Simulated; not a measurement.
The parent structure is Nb in the bcc (W type) structure (space group Im-3m, No. 229; a = 3.311 Å; relaxed with 0.1 eV smearing). Axes: x, y, z lie along the cube axes.

The values are results of PBE, no SOC, not measurements.

Strains are applied to the cell and any free atomic positions relax.

One change was made to it. Results:

| quantity | base | after |
|---|---|---|
| energy relative to the base (free energy F) | 0 meV/atom | +0.3 meV/atom |
| shortest interatomic distance | 2.868 Å | 2.863 Å |

Question: Which of these changes matches the shifts?
A. uniaxial strain ε_zz = +2.50 %
B. uniaxial strain ε_zz = −0.50 %
C. uniaxial strain ε_zz = −1.50 %

Answer: B, uniaxial strain ε_zz = −0.50 %. For comparison, the energy relative to the base in the other runs: uniaxial strain ε_zz = +2.50 % gives +8.3 meV/atom; uniaxial strain ε_zz = −1.50 % gives +3.2 meV/atom.

No phonon test of stability was made. All final runs are without spin polarisation.
